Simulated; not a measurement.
Starting structure for a constructed model of the (111) surface of fcc Rh, (√3x√3)R30° layer of Se, one a cell, in the other hollow (bottom of the slab: a bare face, its two planes held).

```xyz
19
Lattice="4.0623 2.3454 0.0000 -4.0623 2.3454 0.0000 0.0000 0.0000 29.5000" Properties=species:S:1:pos:R:3 pbc="T T T"
Rh    -2.7082     1.5636     8.0968
Rh     0.0000     1.5636     8.0968
Rh     2.7082     1.5636     8.0968
Rh    -1.3541     0.7818    10.3081
Rh     1.3541     0.7818    10.3081
Rh     0.0000     3.1272    10.3081
Rh     0.0000     0.0000    12.5193
Rh    -1.3541     2.3454    12.5193
Rh     1.3541     2.3454    12.5193
Rh    -2.7082     1.5636    14.7306
Rh     0.0000     1.5636    14.7306
Rh     2.7082     1.5636    14.7306
Rh    -1.3541     0.7818    16.9418
Rh     1.3541     0.7818    16.9418
Rh     0.0000     3.1272    16.9418
Rh     0.0000     0.0000    19.1531
Rh    -1.3541     2.3454    19.1531
Rh     1.3541     2.3454    19.1531
Se    -1.3541     0.7818    21.4032
```

These are PBE (plane waves to 420 eV, PAW) values and carry that method's errors.

Model: 19-atom slab, 13.3 Å thick at the start, 9x9x1 mesh, Fermi-Dirac 0.1 eV, dipole correction, 6 atoms held, the rest relaxed; start symmetry kept, larger cells not searched; no spin, no spin-orbit, no U. Held atoms (counted from 1): 1, 2, 3, 4, 5, 6.

### Question
Which atoms move most when this structure relaxes, how far, and what energy is gained?

### Answer
the energy falls by 0.85 eV. In PBE it lies 0.02 eV a 1x1 cell over the lowest computed structure of the same composition ((√3x√3)R30° layer of Se, one a cell, on the site that continues the host's stacking). Moves over a fifth of the largest (Å, atoms counted from 1):

| atom | Δx | Δy | Δz |
|---|---|---|---|
| Se19 | 0.00 | 0.00 | -0.45 |

Path of the relaxation:

```json
[
 {"step": "1", "E − E_final (eV)": "0.854", "largest force component (eV/Å)": "3.166"},
 {"step": "2", "E − E_final (eV)": "0.233", "largest force component (eV/Å)": "2.005"},
 {"step": "3", "E − E_final (eV)": "0.023", "largest force component (eV/Å)": "0.364"},
 {"step": "4", "E − E_final (eV)": "0.004", "largest force component (eV/Å)": "0.086"},
 {"step": "5", "E − E_final (eV)": "0.000", "largest force component (eV/Å)": "0.092"},
 {"step": "6", "E − E_final (eV)": "0.000", "largest force component (eV/Å)": "0.012"},
 {"step": "7", "E − E_final (eV)": "0.000", "largest force component (eV/Å)": "0.012"}
]
```
